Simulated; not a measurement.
Base system: KF in the rock salt structure (space group Fm-3m, No. 225).

```
CELL_PARAMETERS angstrom
      0.00000     2.71037     2.71037
      2.71037     0.00000     2.71037
      2.71037     2.71037     0.00000
ATOMIC_POSITIONS crystal
  K  0.00000 0.00000 0.00000
  F  0.50000 0.50000 0.50000
```

Cartesian axes are those of the cell as printed.

Computed with PBE, no spin-orbit coupling.

Before the change:

The band gap is 5.96 eV and the valence-band top at Γ is 0.00, 0.00, 0.00 eV. The gap character comes out as direct at Γ.

Perturbation: tensor shear ε_xy = +1.71 % (engineering shear γ = 0.0342); the atoms relax in the strained cell.

Q: Estimate the effect on the band gap, stress, valence-band top at Γ, energy relative to the base and gap character.

A: The band gap shrinks by 0.02 eV (5.96 eV → 5.94 eV); the stress (xx, yy, zz, yz, xz, xy; compression positive) comes out as (0.00, 0.00, -0.02, 0.00, 0.00, -0.47) GPa; the valence-band top at Γ (three highest levels, from the VBM) becomes 0.00, -0.02, -0.03 eV (base: 0.00, 0.00, 0.00 eV); the energy grows by 1.0 meV/atom; the gap character is still direct at Γ.

Stability against distortions was not tested. k-point labels follow each cell's own Brillouin zone.
